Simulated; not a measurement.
Related cells compared by their band gap.

Cell A: Al2O3 (corundum, R-3c), 10 atoms in the cell, k-point mesh 8×8×8 on the run's own vectors.
Al$_{2}$O$_{3}$ has the trigonal space group R-3c, hexagonal axes (No. 167), the corundum structure, Pearson symbol hR10. Lattice parameters: a = b = 4.809 Å, c = 13.125 Å, α = β = 90.00°, γ = 120.00°. Al on 12c is coordinated by 3 O at 1.874 Å and 3 O at 1.991 Å (octahedral). O on 18e is surrounded by 2 Al at 1.874 Å and 2 Al at 1.991 Å. (Neighbours: up to the widest gap in distance over summed covalent radii, below 1.35, at either atom; cation-cation and far metal-metal contacts left out.)
(The calculation used a cell of 10 atoms; values per cell refer to that cell.)

Cell B: ZrO2 (P4₂/nmc), 6 atoms in the cell, k-point mesh 10×10×8 on the run's own vectors.
```cif
data_O4Zr2
_chemical_formula_sum 'Zr2 O4'
_space_group_name_H-M_alt 'P 1'
_space_group_IT_number 1
_cell_length_a 3.62100
_cell_length_b 3.62100
_cell_length_c 5.28246
_cell_angle_alpha 90.000
_cell_angle_beta 90.000
_cell_angle_gamma 90.000
loop_
_space_group_symop_operation_xyz
  'x, y, z'
loop_
_atom_site_label
_atom_site_type_symbol
_atom_site_fract_x
_atom_site_fract_y
_atom_site_fract_z
_atom_site_occupancy
Zr1 Zr 0.00000 0.00000 0.00000 1
Zr2 Zr 0.50000 0.50000 0.50000 1
O1 O 0.00000 0.50000 0.30719 1
O2 O 0.00000 0.50000 0.80719 1
O3 O 0.50000 0.00000 0.19281 1
O4 O 0.50000 0.00000 0.69281 1
```

Cell C: TiO2 (rutile, P4₂/mnm), 6 atoms in the cell; spin state with PBE: run without spin, k-point mesh 12×8×8 on the run's own vectors.
```cif
data_O4Ti2
_chemical_formula_sum 'Ti2 O4'
_space_group_name_H-M_alt 'P 1'
_space_group_IT_number 1
_cell_length_a 2.96385
_cell_length_b 4.64333
_cell_length_c 4.64333
_cell_angle_alpha 90.000
_cell_angle_beta 90.000
_cell_angle_gamma 90.000
loop_
_space_group_symop_operation_xyz
  'x, y, z'
loop_
_atom_site_label
_atom_site_type_symbol
_atom_site_fract_x
_atom_site_fract_y
_atom_site_fract_z
_atom_site_occupancy
Ti1 Ti 0.00000 0.50000 0.50000 1
Ti2 Ti 0.50000 0.00000 0.00000 1
O1 O 0.50000 0.69487 0.69487 1
O2 O 0.50000 0.30513 0.30513 1
O3 O 0.00000 0.80513 0.19487 1
O4 O 0.00000 0.19487 0.80513 1
```

Cell D: SrTiO3 (cubic perovskite, Pm-3m), 5 atoms in the cell; spin state with PBE: run without spin, k-point mesh 10×10×10 on the run's own vectors.
```xyz
5
Lattice="3.9364 0.0000 0.0000 0.0000 3.9364 0.0000 0.0000 0.0000 3.9364" Properties=species:S:1:pos:R:3 pbc="T T T"
Sr     0.0000     0.0000     0.0000
Ti     1.9682     1.9682     1.9682
O      1.9682     0.0000     1.9682
O      0.0000     1.9682     1.9682
O      1.9682     1.9682     0.0000
```

Computed with an electronic-structure code (plane waves, PAW), the program's default PAW set, cutoff 420 eV, 500 eV for r2SCAN. The structures are at rest with PBE; other levels are single points on them. HSE06 runs on coarser k-point meshes, its gaps mended by the PBE difference between the two meshes. Neutral cells; Fermi-Dirac smearing of at most 0.05 eV in the solids, energies taken to zero width. The lattices are those relaxed with PBE, so at other levels the solids can be strained, which adds to the spread. The structures are the rest points that the relaxations reached, not proven lowest. The runs are scalar-relativistic, without spin-orbit coupling. A dispersion term ran beside these levels; it doesn't touch the electrons. Gaps are highest filled to lowest empty Kohn-Sham level on the run's k-point mesh, states of defects and surfaces included; edges off the mesh make the true gap smaller, and under 0.08 eV counts as none.

**Question.** Give the band gap (eV) at the level HSE06, cell by cell.

**Answer.** 
| cell | HSE06 |
|---|---|
| A | 7.69 |
| B | 5.66 |
| C | 3.34 |
| D | 3.29 |

With HSE06 the value is lowest for D and highest for A.

**Question.** Does the picture change with the functional?

**Answer.** 
```csv
cell,PBE,r2SCAN
A,5.85 (direct),6.74 (direct)
B,4.04 (indirect),4.58 (indirect)
C,1.86 (direct),2.19 (direct)
D,1.84 (indirect),2.21 (indirect)
```

With PBE the value is lowest for D and highest for A. With r2SCAN the value is lowest for C and highest for A.

The program is a quantum-chemistry and plane-wave code.
